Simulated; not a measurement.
System: CuCl2 (C2/m, No. 12). Method: PBEsol (plane waves, PAW).

Settings: plane-wave cutoff 500 eV, 14×14×8 k mesh (along the axes of the cell as run), Fermi–Dirac smearing 0.05 eV, spin-polarised start, scalar-relativistic PAW data made under PBE.

Computed at the level's own relaxed cell.

Question: What does this level give for the volume per atom?

Answer: 
- volume per atom: 22.73 Å³/atom

Note: the magnetic order was assumed, not searched for or taken from measurement; the cell has widely spaced layers and the level no dispersion term, so their spacing and the moduli can rest on weak binding.

Static lattice: no zero-point or thermal effects.

Computing time: about 28 core-minutes (a rough figure).

The program is a quantum-chemistry and plane-wave code.
